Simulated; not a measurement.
**Worked example: self-consistent single point of Zr₃Sc (P6_3/mmc, 8 atoms in the cell) in the unnamed code**

Level of theory: LDA (PW92), PAW files made with PBE (plane waves; the unnamed code).

The input file:

Unnamed-code input:
```yaml
# Zr3Sc
crystal:
  lattice:
    - [6.520020, 0.000000, 0.000000]
    - [-3.260010, 5.646503, 0.000000]
    - [0.000000, 0.000000, 5.127670]
  atoms:
    - { symbol: Zr, position: [0.167250, 0.832750, 0.250000] }
    - { symbol: Zr, position: [0.832750, 0.167250, 0.750000] }
    - { symbol: Zr, position: [0.334500, 0.167250, 0.750000] }
    - { symbol: Zr, position: [0.665500, 0.832750, 0.250000] }
    - { symbol: Zr, position: [0.167250, 0.334500, 0.250000] }
    - { symbol: Zr, position: [0.832750, 0.665500, 0.750000] }
    - { symbol: Sc, position: [0.333333, 0.666667, 0.750000] }
    - { symbol: Sc, position: [0.666667, 0.333333, 0.250000] }
basis:
  ecutwfc: 420.0
kpoints:
  mp_grid:
    grid: [3, 3, 4]
hamiltonian:
  xc: lda
  pseudopotentials:
    paw: { folder: ./paw }
    kind: paw
scf:
  occupations:
    method: fermi_dirac
    width: 0.1
output:
  forces: true
  eigenvalues: true
  stress: true
```

Log, with long lists cut:

```
WARN the atoms were moved onto the symmetric positions of the space group found under crystal.symmetry.tolerance 1.0e-5 (fractional …
WARN dft: RAYON_NUM_THREADS=1 ignored (pool sized by the plan → 1); use --threads N
Pseudopotentials: kind: paw
Pseudopotential: Zr, paw, valence charge 12
Pseudopotential: Sc, paw, valence charge 11
Crystal: 8 atoms, lattice volume = 188.777 Å³
Basis set: ecut = 420 eV, 3677 PW (Γ)
Bands: 57, of which v1, the nominal top of the filled ones, is band 47 counted from 1 (46 counted from 0)
Symmetry: 24 space group operations
Space group: P63/mmc (ITA 194), of the structure as read, at distance tolerance 5.7e-5 Å
k-points: 9 of 36
PAW frozen core: Zr, regenerated for the run's functional, and the local potential with it
PAW frozen core: Sc, regenerated for the run's functional, and the local potential with it
Initial density: superposition of atomic densities (chi_scale 0.1, normalization cell, long waves kept (reshape's long-wave potential 0.00 eV rms))
Initial wavefunctions: pseudopotential atomic-orbital guess
Eigensolver: davidson
Functional: x = slater, c = lda
SCF iter   1: F=—  HF=-28643.756941 eV  |F-HF|=—  |Δ(HF+E_count)|=         —  Δρ=2.88e-2  dr2=2.11e0  ethr=3.10e-3  ⟨swp⟩=6.6  Hψ=2035  notcnv=0
all-band conjugate gradients solve this SCF's bands
preconditioner: auto → Kerker (q_TF=auto, 2.429 Å⁻¹)
SCF iter   2: F=—  HF=-28643.225938 eV  |F-HF|=—  |Δ(HF+E_count)|=   5.31e-1  Δρ=1.57e-2  dr2=5.81e-1  ethr=2.24e-3  ⟨swp⟩=2.6  Hψ=759  notcnv=0
SCF iter   3: F=—  HF=-28643.028740 eV  |F-HF|=—  |Δ(HF+E_count)|=   1.97e-1  Δρ=5.07e-3  dr2=8.07e-2  ethr=6.18e-4  ⟨swp⟩=2.1  Hψ=749  notcnv=0
SCF iter   4: F=—  HF=-28643.014231 eV  |F-HF|=—  |Δ(HF+E_count)|=   1.45e-2  Δρ=1.39e-3  dr2=4.01e-3  ethr=8.59e-5  ⟨swp⟩=2.0  Hψ=886  notcnv=0
SCF iter   5: F=—  HF=-28643.013762 eV  |F-HF|=—  |Δ(HF+E_count)|=   4.69e-4  Δρ=2.78e-4  dr2=2.01e-4  ethr=4.27e-6  ⟨swp⟩=2.0  Hψ=710  notcnv=0
SCF iter   6: F=—  HF=-28643.013741 eV  |F-HF|=—  |Δ(HF+E_count)|=   2.08e-5  Δρ=5.30e-5  dr2=8.04e-6  ethr=2.14e-7  ⟨swp⟩=2.1  Hψ=754  notcnv=0
SCF iter   7: F=—  HF=-28643.013658 eV  |F-HF|=—  |Δ(HF+E_count)|=   8.31e-5  Δρ=1.00e-5  dr2=3.51e-7  ethr=8.55e-9  ⟨swp⟩=2.1  Hψ=842  notcnv=0
SCF iter   8: F=-28643.013658 eV  HF=-28643.013658 eV  |F-HF|=1.97e-9  |Δ(HF+E_count)|=   1.26e-9  Δρ=1.61e-6  dr2=5.58e-9  ethr=1.06e-10  ⟨swp⟩=6.2  Hψ=1877  notcnv=0
SCF 1 converged in 8 iterations: F = -28643.013658 eV  dr2 = 5.58e-9
SCF converged after 8 iterations
Free energy (F): -28643.013658 eV
Harris-Foulkes:  -28643.013658 eV  (|F-HF|=1.97e-9)
Internal energy: -28642.800041 eV  (E = F + TS)
E sigma→0 (E₀):  -28642.906850 eV
Entropy (-TS):   -0.213617 eV (-26.702 meV/atom)
Fermi energy:    12.333245 eV
--- Per-component energies (eV) ---
  E_band       = -950.137829
  E_kinetic    = 2303.659184
  E_local      = -5361.463668  (includes V_loc(G=0)·N_el)
  E_nonlocal   = 767.972916
  E_hartree    = 1784.121456
  E_xc         = -1086.414413
  E_vxc        = -1298.687297  (∫ρ·V_xc dr)
  E_paw        = -19042.208007  (= ΣΔE_a)
  E_vpaw       = -929.858983  (= ΣTr[D̂ρ^β])
  E_aug_tail   = -0.000087  (compensation charges beyond the density's cutoff)
  E_ewald      = -8011.299671
  E_core_change = 2.832247  (= ΣΔE_core)
  E_smearing   = -0.213617  (= −TS)
  E_closure    = 0.000000  (closes the sum)
  Σ components = -28643.013658   (vs F -28643.013658, Δ=0.00e0)
--- Forces (eV/Å), atoms counted from 1 ---
  atom   1  Zr    -0.07992917     0.04614713     0.00000000
  atom   2  Zr     0.07992917    -0.04614713     0.00000000
  atom   3  Zr    -0.07992917    -0.04614713     0.00000000
  atom   4  Zr     0.07992917     0.04614713     0.00000000
  atom   5  Zr    -0.00000000    -0.09229426     0.00000000
  atom   6  Zr     0.00000000     0.09229426     0.00000000
  atom   7  Sc     0.00000000     0.00000000     0.00000000
  atom   8  Sc     0.00000000    -0.00000000     0.00000000
  max |Σ_I F_I| component: 3.12e-17 eV/Å
--- Stress (GPa, compression-positive) ---
       -7.138511      -0.000000       0.000000
        0.000000      -7.138511       0.000000
        0.000000       0.000000      -6.184838
  P = ⅓ Tr σ = -6.8206 GPa (-68.206 kbar)
  The stress holds the Pulay correction. Without it, at fixed plane waves, as pw.x and ABINIT print it: P = -6.8282 GPa
--- Band table (eV; the first three rows and the last of 9) ---
  k-point 0: bands = ["-36.3888", "-36.3708", "-36.1789", "-36.1133", "-36.1133", "-36.0941", "-36.0632", "-36.0632", "-15.3905", "-15.3404", "-15.3375", "-15.3375", "-15.3019", "-15.3019", "-14.6154", "-14.5493", "-14.4424", "-14.3832", "-14.3832", [...]
  k-point 1: bands = ["-36.3827", "-36.3706", "-36.1702", "-36.1096", "-36.1059", "-36.1059", "-36.0706", "-36.0706", "-15.3691", "-15.3517", "-15.3442", "-15.3442", "-15.3152", "-15.3152", "-14.5976", "-14.5793", "-14.4495", "-14.4495", "-14.3813", [...]
  k-point 2: bands = ["-36.3735", "-36.3735", "-36.1433", "-36.1433", "-36.0882", "-36.0882", "-36.0882", "-36.0882", "-15.3571", "-15.3571", "-15.3396", "-15.3396", "-15.3396", "-15.3396", "-14.5662", "-14.5662", "-14.4527", "-14.4527", "-14.4527", [...]
  k-point 8: bands = ["-36.3714", "-36.3714", "-36.1185", "-36.1185", "-36.1161", "-36.1161", "-36.0877", "-36.0877", "-15.3500", "-15.3500", "-15.3082", "-15.3082", "-15.3049", "-15.3049", "-14.4926", "-14.4926", "-14.4325", "-14.4325", "-14.4185", [...]
```

The run converged in 8 iterations.

The starting cell comes from a database of computed structures (which also holds hypothetical and non-ambient phases and stackings), without a prior relaxation at this level. With a pressure of about -7 GPa the cell is away from its equilibrium volume at this level. The unnamed code's pressure includes its estimate of the finite-basis (Pulay) stress.
